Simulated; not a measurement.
Base system: Cs₂NaBiF₆ (space group Fm-3m, No. 225; a = 9.3522 Å).

(Cell as relaxed with PBE.)

Levels (PAW): PBE (420 eV, without spin-orbit coupling); PBEsol (420 eV, no spin-orbit coupling).

Each level relaxes its own structure.

```csv
quantity,PBE,PBEsol
volume per atom,20.45 Å³,…
lattice parameter a,9.352 Å,…
band gap,5.03 eV,…
gap character,"indirect, W → Γ–L (50 % along)",…
```

**Question.** Given the PBE results, estimate those of PBEsol.

**Answer.** 
- volume per atom, PBEsol: 19.17 Å³
- lattice parameter a, PBEsol: 9.154 Å
- band gap, PBEsol: 4.96 eV
- gap character, PBEsol: indirect, W → Γ–X (20 % along)

PBE's volume per atom lies 1.28 Å³ above PBEsol's (6.6 %); PBE's lattice parameter a lies 0.1986 Å above PBEsol's (2.2 %); PBE's band gap lies 0.077 eV above PBEsol's; they disagree on the gap character. Neither level is exact; PBEsol is the comparison here, not a measurement.

Spin-orbit coupling, missing from the scalar runs, can matter with Bi. Whether these cells are dynamically stable was not tested.
